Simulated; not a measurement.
The parent structure is WSe₂ in the 2H-MoS2 type structure (space group P6_3/mmc, No. 194; a = 3.279 Å, c = 12.786 Å; layered, stacked along the Cartesian z axis).

(Cell as relaxed with PBE-D3(BJ).)

Levels (PAW, earlier PAW set): PBE-D3(BJ) (420 eV, no spin-orbit coupling); r2SCAN+rVV10 (500 eV, no SOC).

Each level relaxes its own structure.

```csv
base,PBE-D3(BJ),r2SCAN+rVV10
volume per atom,19.84 Å³,20.66 Å³
lattice parameter a,3.279 Å,3.300 Å
band gap,0.87 eV,1.12 eV
```

Now apply this change: every Se is replaced by S, then cell and atoms are relaxed.

```json
[
 {"quantity": "shift of the gap caused by the change", "PBE-D3(BJ)": "+0.01 eV", "r2SCAN+rVV10": "(withheld)"},
 {"quantity": "band gap", "PBE-D3(BJ)": "0.88 eV", "r2SCAN+rVV10": "(withheld)"},
 {"quantity": "lattice parameter a", "PBE-D3(BJ)": "3.154 Å", "r2SCAN+rVV10": "(withheld)"},
 {"quantity": "smallest direct gap", "PBE-D3(BJ)": "1.83 eV", "r2SCAN+rVV10": "(withheld)"},
 {"quantity": "valence-band top at Γ (three highest levels, from the VBM)", "PBE-D3(BJ)": "0.00, -1.30, -1.42 eV", "r2SCAN+rVV10": "(withheld)"}
]
```

Task: Predict the r2SCAN+rVV10 column.

Result: 
- shift of the gap caused by the change, r2SCAN+rVV10: +0.01 eV
- band gap, r2SCAN+rVV10: 1.13 eV
- lattice parameter a, r2SCAN+rVV10: 3.170 Å
- smallest direct gap, r2SCAN+rVV10: 1.90 eV
- valence-band top at Γ (three highest levels, from the VBM), r2SCAN+rVV10: 0.00, -1.17, -1.71 eV

PBE-D3(BJ)'s band gap lies 0.25 eV below r2SCAN+rVV10's; PBE-D3(BJ)'s lattice parameter a lies 0.016 Å below r2SCAN+rVV10's (0.5 %); PBE-D3(BJ)'s smallest direct gap lies 0.07 eV below r2SCAN+rVV10's; the two agree on the shift of the gap caused by the change. Neither level is exact; r2SCAN+rVV10 is the comparison here, not a measurement.

With W present, leaving out spin-orbit coupling can change the band edges. Stability against distortions was not tested.
